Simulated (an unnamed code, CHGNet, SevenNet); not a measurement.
**LiBeSb (P6₃mc, No. 186; start mp-9575): properties by level of theory**

```csv
level (code),equilibrium lattice constant a (Å),lattice parameter c (Å)
CHGNet 0.3.0 (CHGNet),4.190,6.761
CHGNet-r²SCAN (CHGNet),4.090,7.133
SevenNet-0 (SevenNet),4.169,6.766
SevenNet-l3i5 (SevenNet),4.170,6.784
PBEsol (unnamed code),4.130,6.693
```

Caveats: the relaxation could not lower the start's symmetry, so the cell can be a saddle point above a distorted one (CHGNet 0.3.0, CHGNet-r²SCAN, SevenNet-0, SevenNet-l3i5, PBEsol). The unnamed code's density-functional and Hartree–Fock values are scalar-relativistic unless marked +SOC, with PAW data made under PBE.

The computed numbers hold no vibrational or temperature effects.

A start named mp-… is a Materials Project structure, which can be a computed phase never made.

The unnamed code is a program for electronic structure.
